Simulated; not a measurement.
Consider a 20-atom cell of (Ga,Al)2O3 started in the beta-gallia structure, site fractions Ga 0.625, Al 0.375, short-range order +0.40 in the first shell of the mixed sites (0 is random, a negative value favours unlike neighbours), space group Pm at the end. Its start:

```xyz
20
Lattice="0.0000 -3.0283 0.0000 11.9073 0.0000 -2.9262 -0.0007 0.0000 5.8010" Properties=species:S:1:pos:R:3 pbc="T T T"
Ga     1.1123     0.0000     4.3414
Al     6.9570    -1.5141     2.8763
Ga    10.8321     0.0000    -1.4592
Al     4.8504    -1.5141    -0.0269
Ga     7.7431     0.0000    -0.1171
Ga     1.9600    -1.5141     1.3768
Al     4.1330     0.0000     2.9727
Ga     9.9748    -1.5141     1.5175
O      2.0347     0.0000     0.1432
O      7.7964    -1.5141    -1.3554
O      9.9228     0.0000     2.7385
O      4.1090    -1.5141     4.1484
O      2.1862     0.0000     2.7906
O      7.9170    -1.5141     1.3390
O      9.7951     0.0000     0.1117
O      3.9900    -1.5141     1.5867
O      5.7892     0.0000     0.0266
O     11.9089    -1.5141    -1.4216
O      6.0096     0.0000     2.8498
O      0.0443    -1.5141     4.3082
```

The mixing enthalpy is taken against the end members in the beta-gallia type (which need not be the stable form of Al2O3), relaxed in the same cell and mesh.

Methods: PBE (plane waves to 420 eV, PAW); HSE06 (plane waves to 420 eV, PAW). Geometries and values that name no level are of the first. Scalar-relativistic, without spin–orbit coupling; PBE gaps are too small against experiment. Its k-point mesh 7×2×4, Fermi–Dirac width 0.01 eV. HSE06 ran on meshes of its own (5×2×3); its edges and gaps are taken over the mesh and over extra points off it, mostly where PBE has its edges.

```tsv
end member	weight	volume per atom (Å³)
Ga2O3	0.625	10.96
Al2O3	0.375	9.65
```

Problem. Predict the alloy's volume, bond lengths, mixing enthalpy and gap.

Solution. The volume per atom is 10.49 Å³, the Ga–O bonds comes out as 1.970 Å on average, from 1.848 to 2.109 (26) and the Al–O bonds is 1.869 Å on average, from 1.781 to 2.068 (14). The mixing enthalpy per site of the mixed sublattice comes out as 28 meV, the departure of the mean lattice parameter from Vegard's line is under 0.15 %, inside the noise of the relaxations and the PBE gap over the mesh and listed points off it comes out as 2.61 eV. The HSE06 gap (5×2×3 mesh) is 4.36 eV.
